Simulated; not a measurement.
## What uniaxial strain ε_xx = +1.50 % does to HfS2

Base system: HfS$_{2}$ in the CdI2 type structure (space group P-3m1, No. 164; a = 3.547 Å, c = 5.577 Å; layered, stacked along the Cartesian z axis). Axes: x lies along a and z along c of the hexagonal cell.

Perturbation: uniaxial strain ε_xx = +1.50 %, all other strain components held at zero; the atoms relax in the strained cell.

Method: PBEsol-D3(BJ) (PAW; 420 eV plane waves; scalar-relativistic without spin-orbit coupling). k-mesh 11×11×6 (Γ-centred); smearing 0.05 eV (Fermi–Dirac).

Volume per atom: 20.56 Å³ (base 20.26 Å³)
Energy relative to the base (free energy F): +2.1 meV/atom
Pressure (mean of the normal stresses, compression positive): -0.93 GPa (base 0.01 GPa)
Band gap: 0.50 eV (base 0.45 eV)
Gap character: indirect, Γ → L₂
Valence-band top at Γ (three highest levels, from the VBM): 0.00, -0.29, -0.38 eV (base 0.00, -0.29, -0.29 eV)
Largest internal atomic displacement: 0.014 Å
Stress (xx, yy, zz, yz, xz, xy; compression positive): (-2.21, -0.40, -0.17, -0.07, 0.00, 0.00) GPa

Cost of the whole job for the changed cell (relaxation, final SCF and bands): about 90 core-seconds (a rough figure).

Spin-orbit coupling, missing from the scalar runs, can matter with Hf. No phonon test of stability was made. Labels are those of the standard path for the cell's own space group.
